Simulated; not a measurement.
Start from HfO₂ (space group P4_2/nmc, No. 137; a = 3.567 Å, c = 5.166 Å).

The other end (x = 1) is ZrO$_{2}$ (space group P4_2/nmc, No. 137): 11.09 Å³/atom, gap 4.00 eV; this end may not be an ambient phase.

The values are results of Kohn–Sham DFT with the PBEsol functional, run with PAW and 420 eV plane waves, spin-orbit coupling left out, not measurements.

For the base:

The band gap is 4.57 eV and the shortest interatomic distance is 2.061 Å.

Now apply this change: Zr replaces 25.0 % of the Hf, ordered in a cell of 12 atoms (starting symmetry P-4m2) and fully relaxed.

Tabulated Pauling electronegativity and covalent radius: Hf 1.30, 1.75 Å; Zr 1.33, 1.75 Å.

Starting cell:

```xyz
12
Lattice="-3.5706 0.0000 0.0000 0.0000 -3.5706 0.0000 0.0000 0.0000 10.3422" Properties=species:S:1:pos:R:3 pbc="T T T"
Zr     0.0000     0.0000     0.0000
Hf     0.0000     0.0000     5.1711
Hf    -1.7853    -1.7853     2.5856
Hf    -1.7853    -1.7853     7.7567
O      0.0000    -1.7853     1.0347
O      0.0000    -1.7853     6.2058
O      0.0000    -1.7853     3.6203
O      0.0000    -1.7853     8.7914
O     -1.7853     0.0000     1.5508
O     -1.7853     0.0000     6.7219
O     -1.7853     0.0000     4.1364
O     -1.7853     0.0000     9.3075
```

Problem. Estimate the effect on the gap character.

Solution. The gap character (in this cell's own zone, which can be folded) comes out as indirect, M → Γ.

Problem. What happens to the band gap?

Solution. The band gap falls by 0.25 eV, from 4.57 eV to 4.32 eV.

Problem. Estimate the effect on the deviation of the volume from the linear.

Solution. The deviation of the volume from the linear (Vegard-type) interpolation is 0.0 %.

Problem. What does the calculation give for the shortest interatomic distance after the change?

Solution. The shortest interatomic distance stays essentially unchanged (2.061 Å against 2.063 Å).

These are small ordered cells, not random alloys; other orderings at the same x differ. With Hf present, leaving out spin-orbit coupling can change the band edges. Whether these cells are dynamically stable was not tested. This is not the structure that HfO2 has at room temperature and ambient pressure. This is not the structure that ZrO2 has at room temperature and ambient pressure. k-point labels follow each cell's own Brillouin zone.
